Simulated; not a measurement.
**Short convergence ladders for ZrOs (Pm-3m, 2 atoms in the cell)**

```xyz
2
Lattice="3.2863 0.0000 0.0000 0.0000 3.2863 0.0000 0.0000 0.0000 3.2863" Properties=species:S:1:pos:R:3 pbc="T T T"
Zr     1.6432     1.6432     1.6432
Os     0.0000     0.0000     0.0000
```

Base method: LDA (PW92), default PAW files made with PBE (plane waves).

Base settings: basis.ecutwfc = 420 eV; kpoints.mp_grid.grid = 10 10 10; hamiltonian.xc = lda; hamiltonian.pseudopotentials = {kind: paw} (the program's default PAW files); scf.occupations.method = gaussian; scf.occupations.width = 0.1 eV.

**Zone-centre phonons against the cutoff**

In this ladder: phonons.method = dfpt.

The mesh stays at the base's, so the ladder's end is converged at best in this setting alone.

Frequencies are those of the unrelaxed cell, without the LO-TO term of polar crystals.

Only quantities that move along the ladder and can be compared are tabulated.

| basis.ecutwfc | highest zone-centre frequency (cm⁻¹) |
|---|---|
| 210 eV | 171.7 |
| 250 eV | 184.0 |
| 295 eV | 167.5 |
| 355 eV | 167.7 |
| 420 eV | 168.1 |
| 505 eV | 168.2 |
| 630 eV | 168.2 |

Coarsest basis.ecutwfc that holds the highest zone-centre frequency within 2 cm⁻¹ of the last step, with all finer ones: 295 eV; the step before is off by 16 cm⁻¹.

**The force threshold of a relaxation**

On ZrOs (P4mm, 2 atoms in the cell): one atom moved by 0.15 angstrom.

In this ladder: relax = atoms.

The mesh stays at the base's, so the ladder's end is converged at best in this setting alone.

Only quantities that move along the ladder and can be compared are tabulated.

```csv
relax.f_tol,largest force left (eV/Å),relaxation steps
0.2 eV/Å,0.0079,4
0.1 eV/Å,0.0079,4
0.05 eV/Å,0.0079,4
0.03 eV/Å,0.0079,4
0.02 eV/Å,0.0079,4
0.01 eV/Å,0.0079,4
0.005 eV/Å,0.0000,5
0.002 eV/Å,0.0000,5
0.001 eV/Å,0.0000,6
```

Coarsest relax.f_tol that holds the largest force left within 0.005 eV/Å of the last step, with all finer ones: 0.005 eV/Å; the step before is off by 0.0078 eV/Å.

On the base run: the starting cell comes from a database of computed structures (which also holds hypothetical and non-ambient phases and stackings), without a prior relaxation at this level. Its lattice was rescaled by up to half a per cent. Spin polarisation is off. In the base run, with a pressure of about -12 GPa the cell is away from its equilibrium volume at this level.

Keys are those of the program.
